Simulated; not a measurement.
The parent structure is BN in the h-BN type structure (space group P6_3/mmc, No. 194; a = 2.5005 Å, c = 6.4117 Å).

Perturbation: every B is replaced by Al; the structure is relaxed again.

Levels (PAW): PBEsol-D3(BJ) (420 eV, no spin-orbit coupling); r2SCAN (500 eV, no spin-orbit coupling); HSE06 (420 eV, no SOC); PBEsol+SOC (420 eV, with spin-orbit coupling).

One geometry, relaxed with PBEsol-D3(BJ), under each level:

Notes on the quantities. electron mass: principal values; hole mass: principal values.

The valence-band top lists the three highest levels at Γ (Kramers pairs under SOC), from the VBM.

| level | band gap | lowest conduction level above the VBM at special points | valence-band top at Γ | electron mass | hole mass |
|---|---|---|---|---|---|
| PBEsol-D3(BJ) | 3.47 eV | Γ 3.47 eV; M 3.87 eV; K 5.08 eV; L 5.13 eV | 0.00, -1.62, -1.62 eV | 0.31, 0.31, 0.35 mₑ | 0.29, 0.90, 0.90 mₑ |
| r2SCAN | 4.14 eV | Γ 4.14 eV; M 4.68 eV; K 5.86 eV; L 5.89 eV | – | 0.31, 0.31, 0.37 mₑ | 0.30, 0.88, 0.88 mₑ |
| HSE06 | 4.85 eV | Γ 4.85 eV; M 5.28 eV; K 6.46 eV | – | – | – |
| PBEsol+SOC | 3.47 eV | Γ 3.47 eV; M 3.87 eV; K 5.08 eV; L 5.13 eV | 0.00, -1.62, -1.63 eV | 0.31, 0.31, 0.35 mₑ | 0.29, 0.90, 0.90 mₑ |

Some levels are single points on a geometry relaxed with another level. The spin-orbit shifts are approximate. Effective masses come from finite differences of ±0.01 Å⁻¹. One number stands for values within 4 % of each other. Swap products start from the parent's structure and symmetry; they can be hypothetical, and stability was not tested. On relaxing, AlN kept the space group P6_3/mmc but its layers closed up (a = 3.284 Å, c = 4.107 Å): each Al now has five N neighbours, three at 1.90 Å in the plane and two at 2.05 Å along c. This is no longer the layered h-BN type, nor is it wurtzite, the usual form of AlN.
